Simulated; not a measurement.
GaP under load (space group R3m), PBE with spin-orbit coupling, rigid bands run with an electronic-structure code. Condition of this run: biaxial stress in (111) of 1.4 GPa (compression positive) (the target of the relaxation). Band gap 1.50 eV, N_c = 4.27e19 cm⁻³ and N_v = 1.33e19 cm⁻³ at 300 K, direction-averaged conductivity masses of 0.350 mₑ (electrons) and 0.453 mₑ (holes). Take k_BT = 0.02585 eV.

**Question.** Find the intrinsic carrier density and the intrinsic Fermi level.

**Answer.** n_i = √(N_c N_v) exp(−E_g/2k_BT) = 2.38e19 × exp(−29.01) = 6.0e6 cm⁻³. The level lies (k_BT/2) ln(N_v/N_c) = -15 meV from mid-gap (positive towards the conduction band). Each 0.1 eV added to the gap lowers n_i by a factor of 6.9.

**Question.** What thermal injection velocity √(2k_BT/πm) limits a ballistic channel?

**Answer.** 9.09e6 cm/s for electrons and 7.99e6 cm/s for holes, a ratio of √(m_h/m_e) = 1.14, for dilute carriers and the direction-averaged masses. In a real channel the direction matters: under this load holes are lighter in the (111) plane than along [111].

**Question.** What built-in voltage has an abrupt junction with N_A = 1e16 and N_D = 1e17 cm⁻³, all dopants ionised?

**Answer.** V_bi = E_g/e − (k_BT/e) ln(N_c N_v/(N_A N_D)) = 1.50 − 0.02585 × 13.25 = 1.16 V, for the computed gap.

Rigid bands with the computed gap. PBE underestimates the gap of GaP, so the real n_i is far lower and the real V_bi higher. The masses take one relaxation time for all states. Geometry: cell and atoms relaxed with PBEsol.
